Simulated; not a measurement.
## The (001) surface of zinc-blende AlP (in the relaxation 2 Al–Al bonds formed), c(4x4): three mixed Al-P ad-dimers on a full P plane (bottom of the slab: anion dimers, one H a dimer)

Calculation: PBE (plane waves to 420 eV, PAW).

Slab: 82 atoms, 13.7 Å thick at the start with caps and adatoms (thin: gaps and levels are the slab's own); k 2x3x1, smearing 0.025 eV, dipole-corrected; 16 atoms held, the rest relaxed; held to the part of the start's symmetry that mesh and held atoms allow; no spin, no spin-orbit, no U. It is one candidate, not shown to be the stable structure of the face.

```yaml
gap_of_the_slab_on_its_k_mesh: 1.26 eV
highest_filled_level_below_the_top_vacuum_level: 5.19 eV
energy_released_by_relaxation: 6.42 eV
```
